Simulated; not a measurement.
Start of a relaxation of alpha-tellurene on alpha-tellurene:

```xyz
42
Lattice="11.0022 0.0000 0.0000 -5.5011 9.5281 0.0000 0.0000 0.0000 28.6040" Properties=species:S:1:pos:R:3 pbc="T T T"
Te     2.3576     0.4537     9.0000
Te     1.5717     4.5372     9.0000
Te     0.7859     8.6207     9.0000
Te     5.5011     3.1761     9.0000
Te     4.7152     7.2595     9.0000
Te     9.4304     1.8149     9.0000
Te    -2.3576     5.8984     9.0000
Te     0.0000     0.0000    10.8384
Te    -0.7859     4.0835    10.8384
Te    -1.5717     8.1670    10.8384
Te     3.1435     2.7223    10.8384
Te     2.3576     6.8058    10.8384
Te     7.0728     1.3612    10.8384
Te     6.2870     5.4447    10.8384
Te     0.7859     2.2686    12.6768
Te     0.0000     6.3521    12.6768
Te     4.7152     0.9074    12.6768
Te     3.9293     4.9909    12.6768
Te     3.1435     9.0744    12.6768
Te     7.8587     3.6298    12.6768
Te    -3.9293     7.7133    12.6768
Te     0.0000     6.3521    15.9268
Te    -3.1435     9.0744    15.9268
Te     3.1435     3.6298    15.9268
Te     3.9293     7.7133    15.9268
Te     6.2870     0.9074    15.9268
Te     7.0728     4.9909    15.9268
Te    -0.7859     2.2686    15.9268
Te    -2.3576     6.8058    17.7652
Te     0.0000     0.0000    17.7652
Te     0.7859     4.0835    17.7652
Te     1.5717     8.1670    17.7652
Te     3.9293     1.3612    17.7652
Te     4.7152     5.4447    17.7652
Te     7.8587     2.7223    17.7652
Te    -0.7859     8.6207    19.6036
Te     1.5717     1.8149    19.6036
Te     2.3576     5.8984    19.6036
Te     8.6446     0.4537    19.6036
Te     5.5011     3.1761    19.6036
Te     6.2870     7.2595    19.6036
Te    -1.5717     4.5372    19.6036
```

These are PBE+D3(BJ) (plane waves to 420 eV, PAW) values and carry that method's errors. No spin–orbit coupling. Its k-point mesh 3×3×1, Fermi–Dirac width 0.01 eV. A dipole correction is on.

Held fixed: the whole cell; free forces relaxed under 0.02 eV/Å.

**Question.** What does it relax into, and how much energy is released?

**Answer.** The energy falls by 0.075 eV, and the end has space group P312, which the start had and the run cannot lower; the largest move of an atom within the cell is 0.132 Å (Te8).

```xyz
42
Lattice="11.0022 0.0000 0.0000 -5.5011 9.5281 0.0000 0.0000 0.0000 28.6040" Properties=species:S:1:pos:R:3 pbc="T T T"
Te     2.3054     0.4801     9.0816
Te     1.5938     4.5635     9.0442
Te     0.7521     8.6267     9.0442
Te     5.5011     3.1760     9.0241
Te     4.7642     7.2915     9.0816
Te     9.4336     1.7565     9.0816
Te    -2.3459     5.8661     9.0442
Te     0.0000     0.0000    10.9699
Te    -0.7742     4.0646    10.8621
Te    -1.5939     8.1663    10.8621
Te     3.1531     2.7329    10.8972
Te     2.3681     6.8254    10.8621
Te     7.0589     1.3643    10.8972
Te     6.2913     5.4310    10.8972
Te     0.8442     2.3000    12.7754
Te     0.0000     6.3521    12.6485
Te     4.6742     0.9064    12.7431
Te     3.9489     5.0269    12.7431
Te     3.0871     9.1092    12.7754
Te     7.8801     3.5948    12.7431
Te    -3.9313     7.6471    12.7754
Te     0.0000     6.3521    15.9551
Te    -3.0871     9.1092    15.8282
Te     3.1221     3.5948    15.8605
Te     3.9313     7.6471    15.8282
Te     6.3279     0.9064    15.8605
Te     7.0532     5.0269    15.8605
Te    -0.8442     2.3000    15.8282
Te    -2.3681     6.8254    17.7415
Te     0.0000     0.0000    17.6337
Te     0.7742     4.0646    17.7415
Te     1.5939     8.1663    17.7415
Te     3.9433     1.3643    17.7064
Te     4.7109     5.4310    17.7064
Te     7.8490     2.7329    17.7064
Te    -0.7520     8.6267    19.5594
Te     1.5685     1.7565    19.5220
Te     2.3459     5.8661    19.5594
Te     8.6967     0.4801    19.5220
Te     5.5011     3.1760    19.5795
Te     6.2380     7.2915    19.5220
Te    -1.5938     4.5635    19.5594
```
